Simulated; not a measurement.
## PbO, response to strain

Consider PbO (space group P4/nmm, No. 129).

```yaml
crystal:
  lattice:
    - [3.96959, 0.00000, 0.00000]
    - [0.00000, 3.96959, 0.00000]
    - [0.00000, 0.00000, 4.70543]
  atoms:
    - { symbol: Pb, position: [0.50000, 0.00000, 0.74936] }
    - { symbol: Pb, position: [0.00000, 0.50000, 0.25064] }
    - { symbol: O, position: [0.50000, 0.50000, 0.00000] }
    - { symbol: O, position: [0.00000, 0.00000, 0.00000] }
```

Cartesian axes are those of the cell as printed.

Strains are applied to the cell and any free atomic positions relax.

All numbers come from PBEsol-D3(BJ), no SOC.

Notes on the quantities. energy relative to the base: free energy F.

```csv
uniaxial strain ε_zz (%),energy relative to the base (meV/atom)
-3,1.8
-2.4,1.1
-1.8,0.6
-1.2,?
-0.6,0.1
0,0.0
```

**Question.** Fit ΔE = Aε² + Bε³ (ε in %) to the rows shown and predict the withheld row.

**Answer.** Least squares on the printed values gives A = 0.164 and B = -0.012 meV/atom (largest residual 0.0 meV/atom); this predicts 0.3 meV/atom, and the run gives 0.3 meV/atom, in agreement.

Whether these cells are dynamically stable was not tested.
